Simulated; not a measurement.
The (111)B surface of zinc-blende ZnSe (in the relaxation the H atoms on top came to differ in height by 0.8 Å), Se-terminated, H on every top atom (bottom of the slab: 2 H on 4 bottom sites)

Calculation: PBE (plane waves to 420 eV, PAW).

Slab: 38 atoms, 13.9 Å thick at the start with caps and adatoms (thin: gaps and levels are the slab's own); k 3x3x1, smearing 0.025 eV, dipole-corrected; 8 atoms held, the rest relaxed; symmetry of the start imposed; no spin (no spin-polarised run to compare, though such a face may carry moments), no spin-orbit, no U. The slab shows no gap over 0.04 eV on its mesh. It is one candidate, not shown to be the stable structure of the face.

```yaml
work_function_of_the_top_face: 2.78 eV
energy_released_by_relaxation: 1.22 eV
cost: roughly 21 core-minutes
```
